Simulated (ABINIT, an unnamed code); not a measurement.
An ABINIT input for a self-consistent single point of NaCu3O4 (Cm, 8 atoms in the cell) (DFT, LDA (PW92), plane waves, PAW (JTH v2.0 LDA PAW)):

```
# NaCu3O4, JTH v2.0 LDA PAW
pp_dirpath "./"
pseudos "Na.LDA_PW-JTH.xml, Cu.LDA_PW-JTH.xml, O.LDA_PW-JTH.xml"
acell 6.0101574884 6.0101574884 3.4798375081 Angstrom
rprim
         0.8931712705   -0.4497166680   -0.0000000000
         0.8931712705    0.4497166680    0.0000000000
        -0.0012006308   -0.0000000000    0.9999992792
natom 8
ntypat 3
znucl 11 29 8
typat 1 2 2 2 3 3 3 3
xred
         0.0067700000    0.0067700000    0.5046800000
         0.7611700000    0.7611700000    0.0012200000
         0.2450200000    0.2450200000    0.0087000000
         0.5025700000    0.5025700000    0.9911400000
         0.1299700000    0.6152300000    0.0083500000
         0.6152300000    0.1299700000    0.0083500000
         0.3916400000    0.8753200000    0.9974000000
         0.8753200000    0.3916400000    0.9974000000
ecut 30 Ha
pawecutdg 60 Ha
pawxcdev 0
occopt 7
tsmear 0.136 eV
nband 57
kptopt 1
ngkpt 4 4 6
nshiftk 1
shiftk 0 0 0
nstep 100
tolvrs 1.0e-12
prtwf 0
prtden 0
```

Problem. Translate this input to the unnamed code.

Solution. This is the input that was run; spellings and numerical settings could be chosen otherwise.

Unnamed-code input:
```yaml
# NaCu3O4
crystal:
  lattice:
    - [5.368100, -2.702868, 0.000000]
    - [5.368100, 2.702868, 0.000000]
    - [-0.004178, 0.000000, 3.479835]
  atoms:
    - { symbol: Na, position: [0.006770, 0.006770, 0.504680] }
    - { symbol: Cu, position: [0.761170, 0.761170, 0.001220] }
    - { symbol: Cu, position: [0.245020, 0.245020, 0.008700] }
    - { symbol: Cu, position: [0.502570, 0.502570, 0.991140] }
    - { symbol: O, position: [0.129970, 0.615230, 0.008350] }
    - { symbol: O, position: [0.615230, 0.129970, 0.008350] }
    - { symbol: O, position: [0.391640, 0.875320, 0.997400] }
    - { symbol: O, position: [0.875320, 0.391640, 0.997400] }
kpoints:
  mp_grid: { grid: [4, 4, 6] }
hamiltonian:
  xc: lda
  pseudopotentials: { paw: { folder: ./paw }, kind: paw }
scf:
  occupations: { method: gaussian, width: 0.136 }
output:
  forces: true
  eigenvalues: true
  stress: true
```

Basis settings and potentials, where a program has them, do not carry over. This input uses DFT, LDA (PW92), plane waves, PAW files made with PBE. LDA parametrisations can differ slightly between programs.

The starting cell comes from a database of computed structures (which also holds hypothetical and non-ambient phases and stackings), without a prior relaxation at this level. Its lattice was rescaled by a random factor within 2.5 % of one.
